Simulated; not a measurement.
SnS2 (1×1) on HfS2 (1×1), started at antiparallel, shifted by (2/3,1/3) (HfS2 octahedral (1T); SnS2 octahedral (1T); facing atoms over hollows or bridges; layers strained to one cell)

Methods: PBE+D3(BJ) (plane waves to 420 eV, PAW); PBE (plane waves to 420 eV, PAW); r2SCAN (plane waves to 500 eV, PAW); PBE+D3(BJ) with spin-orbit coupling (plane waves to 420 eV, PAW); HSE06 (plane waves to 420 eV, PAW). Geometries and values that name no level are of the first. Values not marked SOC have no spin–orbit coupling. Its k-point mesh 9×9×1, Fermi–Dirac width 0.01 eV. HSE06 ran on meshes of its own (9×9×1); its edges and gaps are taken over the mesh and over extra points off it, mostly where PBE has its edges. A dipole correction is on.

* **gap between facing atomic planes**: 2.98 Å
* **step of the vacuum level across the stack (top less bottom)**: +0.05 eV
* **in-plane strain of SnS2 against the same sheet relaxed alone**: -1.3 %
* **interaction energy of the frozen layers**: -20.2 meV/Å²
* **interaction energy without the D3 term at this geometry**: +4.1 meV/Å²
* **interaction energy at r2SCAN, without a dispersion term, at this geometry**: -1.5 meV/Å²
* **r2SCAN gap over the mesh and listed points off it**: 1.45 eV
* **spacing and interaction energy when relaxed at plain PBE (a flat surface, so the spacing is loose)**: 4.1 Å and -0.6 meV/Å²
* **PBE gap over the mesh and listed points off it**: 1.12 eV, indirect (lowest direct gap 1.69 eV)
* **valence and conduction edges under the vacuum level of the lower face**: 6.35 and 5.24 eV
* **HSE06 gap at the same geometry**: 1.94 eV
* **PBE+SOC gap at the same geometry**: 1.05 eV
* **valence and conduction offsets, upper less lower, from the shift of the potential inside the sheets**: -0.28 and +0.05 eV
* **pair of offsets from the separate layers' vacuum levels**: -0.32 and 0.00 eV

```
CELL_PARAMETERS angstrom
      3.61773     0.00000     0.00000
     -1.80887     3.13305     0.00000
      0.00000     0.00000    26.96000
ATOMIC_POSITIONS crystal
  S  0.66667 0.33333 0.33550
  Hf 0.00000 0.00000 0.38945
  S  0.33333 0.66667 0.44331
  S  0.00000 0.00000 0.55392
  Sn 0.66667 0.33333 0.60944
  S  0.33333 0.66667 0.66506
```
